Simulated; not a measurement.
The parent structure is CdTe in the zinc blende structure (space group F-43m, No. 216; a = 6.619 Å).

Calculations: PBE, spin-orbit coupling left out, earlier PAW set.

Before the change:

```
Quantity                   Value
-------------------  -----------
Gap character        direct at Γ
Lattice parameter a      6.619 Å
Band gap                 0.58 eV
```

One thing is altered: Se takes the place of Te on all its sites, then cell and atoms are relaxed.

Tabulated Pauling electronegativity and covalent radius: Te 2.10, 1.38 Å; Se 2.55, 1.20 Å.

### Question
What happens to the gap character?

### Answer
The gap character remains direct at Γ.

### Question
Predict the new lattice parameter a.

### Answer
The lattice parameter a shrinks by 0.423 Å, from 6.619 Å to 6.196 Å.

### Question
Predict the new band gap.

### Answer
The band gap shrinks by 0.09 eV, from 0.58 eV to 0.49 eV.

The sign of this small gap change holds only without spin-orbit coupling. The coupling raises the valence band edge more in the telluride than in the selenide, which is enough to reverse the order, and the measured gap is larger in CdSe than in CdTe. Stability against distortions was not tested.
